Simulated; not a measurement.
Structure of amorphous Hf22O50 on hcp Ti (0001) (periodic cell): The frame is taken from a snapshot of dynamics held at 300 K (mean kinetic temperature of the stretch 332 K), run with the CHGNet potential and a short-range wall. O atoms were pushed apart under 1.9 Å during the dynamics, to hinder bonds among them. The film was packed at a set density and make-up, and crystal atoms are held in the hot stages. The stretch lasted under a few ps.

```yaml
crystal:
  lattice:
    - [8.81591, 0.00000, 0.00000]
    - [0.00000, 10.17974, 0.00000]
    - [0.00000, 0.00000, 19.88003]
  atoms:
    - { symbol: Ti, position: [0.17568, 0.07809, 0.01455] }
    - { symbol: Ti, position: [0.99984, 0.33615, 0.01805] }
    - { symbol: Ti, position: [0.14591, 0.58337, 0.03088] }
    - { symbol: Ti, position: [0.99613, 0.82923, 0.02669] }
    - { symbol: Ti, position: [0.49710, 0.05046, 0.01153] }
    - { symbol: Ti, position: [0.31752, 0.35225, 0.01726] }
    - { symbol: Ti, position: [0.47755, 0.55949, 0.97850] }
    - { symbol: Ti, position: [0.28840, 0.82420, 0.99004] }
    - { symbol: Ti, position: [0.82629, 0.09138, 0.02086] }
    - { symbol: Ti, position: [0.65489, 0.32061, 0.01997] }
    - { symbol: Ti, position: [0.78877, 0.59802, 0.00405] }
    - { symbol: Ti, position: [0.64209, 0.81586, 0.01512] }
    - { symbol: Ti, position: [0.00000, 0.16666, 0.13208] }
    - { symbol: Ti, position: [0.16667, 0.41667, 0.13208] }
    - { symbol: Ti, position: [0.00000, 0.66667, 0.13208] }
    - { symbol: Ti, position: [0.16667, 0.91666, 0.13208] }
    - { symbol: Ti, position: [0.33333, 0.16666, 0.13208] }
    - { symbol: Ti, position: [0.50001, 0.41667, 0.13208] }
    - { symbol: Ti, position: [0.33333, 0.66667, 0.13208] }
    - { symbol: Ti, position: [0.50001, 0.91666, 0.13208] }
    - { symbol: Ti, position: [0.66667, 0.16666, 0.13208] }
    - { symbol: Ti, position: [0.83333, 0.41667, 0.13208] }
    - { symbol: Ti, position: [0.66667, 0.66667, 0.13208] }
    - { symbol: Ti, position: [0.83333, 0.91666, 0.13208] }
    - { symbol: Ti, position: [0.16667, 0.08333, 0.24907] }
    - { symbol: Ti, position: [0.00000, 0.33333, 0.24907] }
    - { symbol: Ti, position: [0.16667, 0.58334, 0.24907] }
    - { symbol: Ti, position: [0.00000, 0.83333, 0.24907] }
    - { symbol: Ti, position: [0.50001, 0.08333, 0.24907] }
    - { symbol: Ti, position: [0.33333, 0.33333, 0.24907] }
    - { symbol: Ti, position: [0.50001, 0.58334, 0.24907] }
    - { symbol: Ti, position: [0.33333, 0.83333, 0.24907] }
    - { symbol: Ti, position: [0.83333, 0.08333, 0.24907] }
    - { symbol: Ti, position: [0.66667, 0.33333, 0.24907] }
    - { symbol: Ti, position: [0.83333, 0.58334, 0.24907] }
    - { symbol: Ti, position: [0.66667, 0.83333, 0.24907] }
    - { symbol: Ti, position: [0.04457, 0.17980, 0.42091] }
    - { symbol: Ti, position: [0.17900, 0.42830, 0.36769] }
    - { symbol: Ti, position: [0.06001, 0.70242, 0.37804] }
    - { symbol: Ti, position: [0.17356, 0.94176, 0.35317] }
    - { symbol: Ti, position: [0.35436, 0.15803, 0.37246] }
    - { symbol: Ti, position: [0.52849, 0.42320, 0.36798] }
    - { symbol: Ti, position: [0.34451, 0.65380, 0.37133] }
    - { symbol: Ti, position: [0.53500, 0.91691, 0.36800] }
    - { symbol: Ti, position: [0.65945, 0.16241, 0.37558] }
    - { symbol: Ti, position: [0.85364, 0.43191, 0.36178] }
    - { symbol: Ti, position: [0.69576, 0.69247, 0.36198] }
    - { symbol: Ti, position: [0.87093, 0.95466, 0.36781] }
    - { symbol: Hf, position: [0.98594, 0.16766, 0.60592] }
    - { symbol: Hf, position: [0.68889, 0.70259, 0.78674] }
    - { symbol: Hf, position: [0.81700, 0.31624, 0.88269] }
    - { symbol: Hf, position: [0.36033, 0.86783, 0.48266] }
    - { symbol: Hf, position: [0.48910, 0.82375, 0.62538] }
    - { symbol: Hf, position: [0.33422, 0.18711, 0.88916] }
    - { symbol: Hf, position: [0.36439, 0.13056, 0.73329] }
    - { symbol: Hf, position: [0.06874, 0.57455, 0.51843] }
    - { symbol: Hf, position: [0.41213, 0.45558, 0.63597] }
    - { symbol: Hf, position: [0.03090, 0.09107, 0.75573] }
    - { symbol: Hf, position: [0.37694, 0.45775, 0.81218] }
    - { symbol: Hf, position: [0.07006, 0.83420, 0.63256] }
    - { symbol: Hf, position: [0.05180, 0.62625, 0.89150] }
    - { symbol: Hf, position: [0.76195, 0.61076, 0.61550] }
    - { symbol: Hf, position: [0.70336, 0.34266, 0.50194] }
    - { symbol: Hf, position: [0.55032, 0.94817, 0.87216] }
    - { symbol: Hf, position: [0.74674, 0.31064, 0.69826] }
    - { symbol: Hf, position: [0.91935, 0.94335, 0.89670] }
    - { symbol: Hf, position: [0.30988, 0.32774, 0.50304] }
    - { symbol: Hf, position: [0.77894, 0.88513, 0.52001] }
    - { symbol: Hf, position: [0.25027, 0.82263, 0.77957] }
    - { symbol: Hf, position: [0.06079, 0.54302, 0.73204] }
    - { symbol: O, position: [0.26757, 0.04449, 0.43629] }
    - { symbol: O, position: [0.77931, 0.24507, 0.58555] }
    - { symbol: O, position: [0.85667, 0.11905, 0.69664] }
    - { symbol: O, position: [0.49786, 0.36022, 0.55827] }
    - { symbol: O, position: [0.95671, 0.98479, 0.58092] }
    - { symbol: O, position: [0.39623, 0.93650, 0.70617] }
    - { symbol: O, position: [0.21450, 0.59971, 0.81625] }
    - { symbol: O, position: [0.51098, 0.11148, 0.81434] }
    - { symbol: O, position: [0.99227, 0.51841, 0.42251] }
    - { symbol: O, position: [0.95937, 0.74921, 0.54956] }
    - { symbol: O, position: [0.48396, 0.80388, 0.81072] }
    - { symbol: O, position: [0.21530, 0.70437, 0.69968] }
    - { symbol: O, position: [0.86849, 0.48835, 0.54574] }
    - { symbol: O, position: [0.52604, 0.24605, 0.69317] }
    - { symbol: O, position: [0.65970, 0.75226, 0.68792] }
    - { symbol: O, position: [0.88560, 0.73871, 0.94130] }
    - { symbol: O, position: [0.70140, 0.46432, 0.94441] }
    - { symbol: O, position: [0.10049, 0.81790, 0.85457] }
    - { symbol: O, position: [0.76859, 0.89878, 0.82590] }
    - { symbol: O, position: [0.03892, 0.90049, 0.72490] }
    - { symbol: O, position: [0.50587, 0.25792, 0.44915] }
    - { symbol: O, position: [0.20153, 0.71797, 0.46927] }
    - { symbol: O, position: [0.34385, 0.98508, 0.91826] }
    - { symbol: O, position: [0.89678, 0.60796, 0.80038] }
    - { symbol: O, position: [0.95562, 0.12294, 0.85247] }
    - { symbol: O, position: [0.11398, 0.21715, 0.52807] }
    - { symbol: O, position: [0.56947, 0.53792, 0.79860] }
    - { symbol: O, position: [0.41082, 0.36754, 0.90171] }
    - { symbol: O, position: [0.65838, 0.48183, 0.66431] }
    - { symbol: O, position: [0.17073, 0.23177, 0.95991] }
    - { symbol: O, position: [0.26961, 0.44751, 0.71408] }
    - { symbol: O, position: [0.35053, 0.47775, 0.43362] }
    - { symbol: O, position: [0.16836, 0.16340, 0.67588] }
    - { symbol: O, position: [0.22984, 0.02009, 0.79804] }
    - { symbol: O, position: [0.55739, 0.95600, 0.55136] }
    - { symbol: O, position: [0.25305, 0.27319, 0.80213] }
    - { symbol: O, position: [0.42322, 0.63833, 0.61455] }
    - { symbol: O, position: [0.00971, 0.42490, 0.89867] }
    - { symbol: O, position: [0.97277, 0.37904, 0.69022] }
    - { symbol: O, position: [0.68817, 0.98519, 0.95569] }
    - { symbol: O, position: [0.51810, 0.74150, 0.42703] }
    - { symbol: O, position: [0.26412, 0.86083, 0.57664] }
    - { symbol: O, position: [0.85375, 0.28140, 0.43010] }
    - { symbol: O, position: [0.70112, 0.00972, 0.43651] }
    - { symbol: O, position: [0.73092, 0.31611, 0.79294] }
    - { symbol: O, position: [0.27412, 0.65629, 0.94862] }
    - { symbol: O, position: [0.85428, 0.78422, 0.42597] }
    - { symbol: O, position: [0.95158, 0.65832, 0.66035] }
    - { symbol: O, position: [0.22716, 0.47215, 0.56769] }
    - { symbol: O, position: [0.65901, 0.73600, 0.55302] }
```

Level of theory: PBE, scalar-relativistic without spin-orbit coupling (plane waves to 420 eV, PAW). Sampling: a 2×2×1 Γ-centred mesh; Fermi-Dirac width 0.1 eV; no spin polarisation.

Question: What static pressure (without the ions' kinetic part) does the frame have on this sampling and cutoff?

Answer: 2.2 kbar

Question: What forces act on the atoms?

Answer: 
```csv
atom,Fx,Fy,Fz
Ti1,-1.06,-0.33,0.85
Ti2,0.56,-0.06,-0.72
Ti3,0.90,-0.06,-0.42
Ti4,-0.18,0.00,-0.18
Ti5,0.29,0.77,0.41
Ti6,0.79,-1.30,-0.07
Ti7,-0.18,0.51,0.07
Ti8,1.17,0.44,-0.37
Ti9,-0.10,-0.54,0.10
Ti10,-0.07,0.51,-0.36
Ti11,1.23,-0.95,0.44
Ti12,-0.10,0.30,0.28
Ti13,0.30,-0.20,0.16
Ti14,-0.24,-0.48,0.73
Ti15,-0.80,-0.18,0.98
Ti16,0.60,0.09,-0.43
Ti17,0.29,0.24,-0.42
Ti18,0.01,0.36,-0.43
Ti19,0.40,0.23,-0.28
Ti20,-0.29,-0.12,-0.20
Ti21,-0.25,-0.15,0.33
Ti22,0.31,0.12,-0.58
Ti23,-0.02,-0.23,-0.39
Ti24,-0.43,0.08,0.01
Ti25,-0.29,0.62,0.06
Ti26,0.13,-0.12,0.23
Ti27,-0.09,-0.07,0.54
Ti28,-0.42,-0.07,0.10
Ti29,0.01,-0.03,0.43
Ti30,0.40,0.14,0.55
Ti31,0.07,0.02,0.23
Ti32,0.23,-0.28,0.11
Ti33,-0.10,0.16,0.24
Ti34,-0.06,-0.10,0.34
Ti35,0.24,0.20,-0.41
Ti36,0.14,0.33,0.18
Ti37,0.14,0.52,-0.45
Ti38,-0.36,-0.85,-0.03
Ti39,-2.03,0.16,0.11
Ti40,0.45,0.06,0.63
Ti41,0.41,1.40,-0.94
Ti42,-1.15,-0.09,0.06
Ti43,1.62,0.45,0.69
Ti44,0.13,-0.42,-1.00
Ti45,1.24,1.46,-0.26
Ti46,-0.77,-0.77,0.09
Ti47,0.04,-0.52,1.33
Ti48,-0.16,-1.65,0.10
Hf49,0.20,1.47,0.16
Hf50,-0.24,1.08,-0.54
Hf51,1.64,0.64,1.17
Hf52,-0.67,-0.03,-0.93
Hf53,-1.06,0.97,0.75
Hf54,-0.50,-1.20,-0.64
Hf55,2.09,0.17,-0.95
Hf56,-0.99,0.80,-1.84
Hf57,0.28,1.13,1.15
Hf58,-0.36,-0.03,0.92
Hf59,-1.92,-0.87,-0.40
Hf60,1.26,-1.72,-0.94
Hf61,0.10,0.05,1.41
Hf62,1.26,1.98,-2.43
Hf63,0.07,-0.16,0.24
Hf64,1.19,0.82,-0.36
Hf65,-0.13,-2.07,-1.06
Hf66,1.11,-0.60,0.24
Hf67,-0.75,-0.61,-2.55
Hf68,0.53,0.70,-2.58
Hf69,0.97,-0.27,-0.94
Hf70,0.76,0.32,-1.42
O71,-0.49,-1.32,0.97
O72,0.47,0.10,-0.31
O73,-0.30,0.95,-0.28
O74,0.85,0.01,0.35
O75,-1.17,-0.71,-0.26
O76,0.21,-0.16,-1.48
O77,0.33,-0.70,0.05
O78,-0.39,-0.41,1.54
O79,1.85,0.93,1.04
O80,-0.15,-0.43,0.24
O81,-0.70,-0.95,0.24
O82,-1.03,0.64,-0.14
O83,-1.30,-0.19,0.15
O84,-0.97,0.86,-0.61
O85,0.60,-0.28,1.13
O86,-0.85,0.83,0.12
O87,-0.87,-0.67,-0.21
O88,-1.44,0.60,1.04
O89,-1.43,-1.58,-0.29
O90,-0.24,1.15,0.47
O91,1.02,-0.63,-1.52
O92,0.15,-0.47,-0.97
O93,-0.50,0.19,2.00
O94,0.16,0.21,0.19
O95,-0.65,0.55,-0.12
O96,0.52,0.30,-0.92
O97,0.61,1.12,-0.26
O98,0.27,2.06,0.84
O99,-1.91,-1.45,0.87
O100,-0.19,0.75,-0.14
O101,0.74,0.14,0.37
O102,-0.08,0.64,-0.54
O103,-0.66,-0.80,0.18
O104,-0.33,0.80,0.74
O105,-0.50,-0.75,0.13
O106,0.80,-0.49,-0.11
O107,1.01,0.12,-0.03
O108,-1.55,-0.35,-0.47
O109,-0.79,0.46,0.25
O110,0.42,-0.42,-0.75
O111,-0.52,1.59,0.17
O112,0.36,0.20,0.98
O113,-0.18,-0.92,1.13
O114,0.46,-0.70,-0.18
O115,0.30,-0.01,1.52
O116,0.12,-1.31,-0.26
O117,-0.48,0.39,-0.03
O118,0.92,-0.54,1.38
O119,-0.24,-0.74,0.28
O120,-0.06,-0.77,0.61
```
(forces in eV/Å)
